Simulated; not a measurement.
zinc blende HgTe, (001) cell, strained to MgTe (held in plane at the lattice of MgTe): strain -2.12 and -2.12 % in plane, +2.77 % along the normal after relaxing.

```xyz
4
Lattice="4.6033 0.0000 0.0000 0.0000 4.6033 0.0000 0.0000 0.0000 6.8355" Properties=species:S:1:pos:R:3 pbc="T T T"
Hg     0.0000     0.0000     0.0000
Te     2.3016     0.0000     1.7089
Hg     2.3016     2.3016     3.4177
Te     0.0000     2.3016     5.1266
```

Levels used, each named beside its values: PBE (plane waves to 420 eV, PAW); r2SCAN (plane waves to 500 eV, PAW); PBE with spin-orbit coupling (plane waves to 420 eV, PAW); HSE06 (plane waves to 420 eV, PAW). Geometries and values that name no level are of the first. Values not marked SOC have no spin–orbit coupling. Its k-point mesh 7×7×5, Fermi–Dirac width 0.01 eV. HSE06 ran on meshes of its own (4×4×3); its edges and gaps are taken over the mesh and over extra points off it, mostly where PBE has its edges.

All levels ran on one geometry.

| level | mesh | gap (eV) |
|---|---|---|
| PBE | 7×7×5 | under 0.05 |
| r2SCAN | 7×7×5 | under 0.05 |
| HSE06 | 4×4×3 | [?] |
| PBE+SOC | 7×7×5 | under 0.05 |

**Question.** What belongs in the gaps?

**Answer.** 
- HSE06, gap (eV): under 0.05
